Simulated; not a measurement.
Consider Ca in the fcc (Cu type) structure (space group Fm-3m, No. 225; a = 5.568 Å).

The other end (x = 1) is Mg in the fcc (Cu type) structure (space group Fm-3m, No. 225; a model cell, its experimental status unchecked): 22.73 Å³/atom, gap zero; this end may not be an ambient phase.

Calculations: r2SCAN, scalar-relativistic without spin-orbit coupling.

Base values:

* **Shortest interatomic distance**: 3.937 Å

One thing is altered: Mg replaces 50.0 % of the Ca, ordered in a cell of 4 atoms (starting symmetry C2/m) and fully relaxed. The relaxation takes the cell well away from fcc packing: within 1.18 of the shortest distance, Mg ends with 9 neighbours and Ca with 13, where fcc has 12.

Tabulated Pauling electronegativity and covalent radius: Ca 1.00, 1.76 Å; Mg 1.31, 1.41 Å.

Starting cell:

```
CELL_PARAMETERS angstrom
      0.00000    -2.54455    -2.54455
     -2.54455    -2.54455     5.08910
     -5.08910     2.54455    -2.54455
ATOMIC_POSITIONS crystal
  Ca 0.00000 0.00000 0.00000
  Mg 0.50000 0.00000 0.50000
  Mg 0.75000 0.50000 0.25000
  Ca 0.25000 0.50000 0.75000
```

Problem. How does this affect the mixing energy?

Solution. The mixing energy amounts to -0.06 eV/atom (to 0.01 eV only: unlike meshes or grids) (against an end that may be hypothetical).

Problem. How does this affect the deviation of the volume from the linear?

Solution. The deviation of the volume from the linear (Vegard-type) interpolation comes out as -4.2 %.

Problem. What happens to the shortest interatomic distance?

Solution. The shortest interatomic distance decreases by 0.840 Å (3.937 Å → 3.097 Å).

These are small ordered cells, not random alloys; other orderings at the same x differ. Stability against distortions was not tested. This is not the structure that Mg has at room temperature and ambient pressure.
